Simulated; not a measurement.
Input and output of a self-consistent single point for GaSb (F-43m, 2 atoms in the cell) (unnamed code).

Computed with revPBE, PAW files made with PBE (plane waves; the unnamed code).

```xyz
2
Lattice="0.0000 3.1085 3.1085 3.1085 0.0000 3.1085 3.1085 3.1085 0.0000" Properties=species:S:1:pos:R:3 pbc="T T T"
Ga     0.0000     0.0000     0.0000
Sb     4.6627     4.6627     4.6627
```

Reference input (self-consistent single point, DFT, PBE, plane waves, PAW files): kpoints.mp_grid.grid = 6 6 6; hamiltonian.xc = pbe; hamiltonian.pseudopotentials = {kind: paw} (the program's default PAW files); scf.occupations.method = methfessel_paxton; scf.occupations.width = 0.1 eV. This run's input differs from it in these lines:

Unnamed-code input:
```diff
@@ -12,3 +12,3 @@
 hamiltonian:
-  xc: pbe
+  xc: revpbe
   pseudopotentials: { paw: { folder: ./paw }, kind: paw }
```

Output (repeated stretches shortened):

```
SCF iter   1: F=—  HF=-10278.126282 eV  |F-HF|=—  |Δ(HF+E_count)|=         —  Δρ=3.19e-2  dr2=4.00e-1  ethr=3.10e-3  ⟨swp⟩=5.9  Hψ=1510  notcnv=0
all-band conjugate gradients solve this SCF's bands
preconditioner: auto → none
SCF iter   2: F=—  HF=-10278.102462 eV  |F-HF|=—  |Δ(HF+E_count)|=   2.38e-2  S|Δr|=    0.00e0  Δρ=1.46e-2  dr2=7.74e-2  ethr=1.43e-3  ⟨swp⟩=2.1  Hψ=479  notcnv=0
   [... lines left out ...]
SCF iter   5: F=—  HF=-10278.106371 eV  |F-HF|=—  |Δ(HF+E_count)|=   1.88e-4  S|Δr|=    0.00e0  Δρ=3.21e-4  dr2=2.87e-5  ethr=6.47e-7  ⟨swp⟩=2.4  Hψ=507  notcnv=0
SCF iter   6: F=—  HF=-10278.106415 eV  |F-HF|=—  |Δ(HF+E_count)|=   4.39e-5  S|Δr|=    0.00e0  Δρ=5.18e-5  dr2=1.13e-6  ethr=1.03e-7  ⟨swp⟩=2.2  Hψ=509  notcnv=0
SCF iter   7: F=-10278.106416 eV  HF=-10278.106416 eV  |F-HF|=2.83e-7  |Δ(HF+E_count)|=   1.04e-6  S|Δr|=    0.00e0  Δρ=1.09e-5  dr2=8.70e-8  ethr=3.57e-10  ⟨swp⟩=7.6  Hψ=1576  notcnv=0
SCF 1 converged in 7 iterations: F = -10278.106416 eV  dr2 = 8.70e-8
Stability not checked (fill_not_monotonic)
Free energy (F): -10278.106416 eV
Internal energy: -10278.106074 eV  (E = F + TS)
E sigma→0 (E₀):  -10278.106331 eV
Entropy (-TS):   -0.000342 eV (-0.171 meV/atom)
Fermi energy:    7.314393 eV
--- Forces (eV/Å), atoms counted from 1 ---
  atom   1  Ga    -0.00000000    -0.00000000    -0.00000000
  atom   2  Sb     0.00000000     0.00000000     0.00000000
--- Stress (GPa, compression-positive) ---
        1.106871       0.000000      -0.000000
       -0.000000       1.106871       0.000000
       -0.000000       0.000000       1.106871
  P = ⅓ Tr σ = 1.1069 GPa (11.069 kbar)
  The stress holds the Pulay correction. Without it, at fixed plane waves, as pw.x and ABINIT print it: P = 1.0827 GPa
```

The run converged in 7 iterations. Against the reference run the pressure goes from 0.03 to 1.11 GPa.

The starting cell comes from a database of computed structures (which also holds hypothetical and non-ambient phases and stackings), without a prior relaxation at this level. Its lattice was rescaled by a random factor within 2.5 % of one. The unnamed code's pressure includes its estimate of the finite-basis (Pulay) stress. The run gives no clean gap (levels at the Fermi energy touch, overlap or are partly filled at this smearing), which alone does not show that the compound is a metal.
